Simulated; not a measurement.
An input (Kohn–Sham DFT with the PBE functional, run with PAW and 420 eV plane waves, without spin-orbit coupling):

Input:
```yaml
crystal:
  lattice:
    - [4.0855748245, 0, 0]
    - [0, 5.7778753269, 0]
    - [2.0427874122, 2.8889376634, 2.1562285259]
  atoms:
    - { symbol: S, position: [0.5, 0.75, 1] }
    - { symbol: Hg, position: [0, 0, 0] }
basis: { ecutwfc: 420, ecutrho_ratio: 4, xc_grid: 2, fft_grid_basis: typed }
kpoints: { mp_grid: { grid: [10, 10, 10] } }
hamiltonian:
  xc: pbe
  dispersion: none
  pseudopotentials: { kind: paw }
scf: { occupations: { method: fermi_dirac, width: 0.05 } }
relax: { f_tol: 0.005, max_steps: 50, cell: { stress_tol: 0.01, fix: [a, b, gamma] } }
output: { forces: true, stress: true }
checkpoint: { write: state.ck, write_every: 1000 }
```

Task: Which symmetry and how many k-points will the program report, and about how many plane waves at Γ?

Result: Space group Imm2 (ITA 44) with 4 operations, k-points 171 of 1000, and 977 plane waves at Γ.

Task: And the final pressure?

Result: 1.86 GPa (compression positive).

The cells carry an imposed strain or load. No phonon test of stability was made. The final runs are not spin-polarised. The cell was made from HgS in the zinc blende structure (space group F-43m, No. 216) by this change: biaxial strain −3.57 %, plane normal [110], relaxed out of plane.
